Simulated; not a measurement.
MgTe: band gap against strain

MgTe (wurtzite, P6_3mc, 34.493 Å³/atom at rest, c along z) under a strain ε along c (axis z), the other axes held. PBE in a plane-wave DFT program (PAW, default set), 420 eV, 8×8×5 Γ-centred mesh, Fermi-Dirac smearing 0.05 eV; ions are relaxed within the symmetry of each cell. Gaps are the smallest over the k-mesh and a band path, without spin-orbit coupling; in all rows the valence edge lies at Γ and the conduction edge at Γ.

Here s stands for strain and Eg for gap.

| strain (%) | gap (eV) |
|---|---|
| 0.00 | 2.370 |
| 0.60 | 2.338 |
| 1.20 | 2.296 |
| 1.80 | 2.255 |
| 3.00 | ? |

### Question
Fit Eg against s with a straight line, and predict the withheld value at s = 3.00.

### Answer
Means: s 0.90000, Eg 2.3148. About the means, the sum of products is -0.11610 and the sum of squares of s is 1.8000; the slope is their ratio. Least squares gives Eg = 2.3728 - 0.06450·s. Residuals (row less fit): -0.0028, 0.0039, 0.0006, -0.0017; standard error 0.0036 (degrees of freedom: 2). Over these rows the gap moves by -6.5 ± 0.3 eV per unit strain. At the withheld row, Eg = 2.3728 - 0.06450 × 3.0 = 2.1793 eV. The calculation gives 2.171 eV, 0.0083 eV below the prediction (4.2 % of the range of Eg in the table). The row lies outside the fitted rows, so this is an extrapolation. From the scatter of the fitted rows alone, a prediction at this place has a standard error of 0.0070 eV, so the miss is 1.2 times that.

One order more doesn't follow all runs of the series either: the gap falls more slowly between the first two rows than after them, and at a nearly steady rate from there on. Both edges stay at Γ, so no other valley takes over; a change of order among the valence bands at Γ could give such a kink. Spin-orbit coupling is left out, which can shift this property for MgTe.
